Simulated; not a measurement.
# CoPdO2 (space group R-3m, No. 166; non-magnetic)

CoPdO2 is modelled in the trigonal space group R-3m, hexagonal axes (No. 166), Pearson symbol hR4. Cell: a = b = 2.8176 Å, c = 17.6256 Å, α = β = 90.00°, γ = 120.00°. Pd on 3a sees 2 O at 1.975 Å (linear). Co on 3b is surrounded by 6 O at 1.890 Å (octahedral). O on 6c sees 3 Co at 1.890 Å and 1 Pd at 1.975 Å (tetrahedral). (Neighbours: up to the widest gap in distance over summed covalent radii, below 1.35, at either atom; cation-cation and far metal-metal contacts left out.)
(The calculation used a cell of 4 atoms; values per cell refer to that cell.)

The values are results of PBEsol+U (U_eff on d states: Co 3.32 eV), no spin-orbit coupling, not measurements. Γ-centred 17×17×17 mesh, Fermi–Dirac width 0.05 eV.

The volume per atom is 10.10 Å³, the density is 8.11 g/cm³ and the band gap is zero. The total energy is -3279.505 eV/atom (σ→0; compares only within this code and set-up).

The k-mesh was thinned below the usual density. Whether these cells are dynamically stable was not tested. Starting moments died away, wholly or in part, for the base; another magnetic solution may exist. All final runs are without spin polarisation. An odd electron count without spin: CoPdO2.
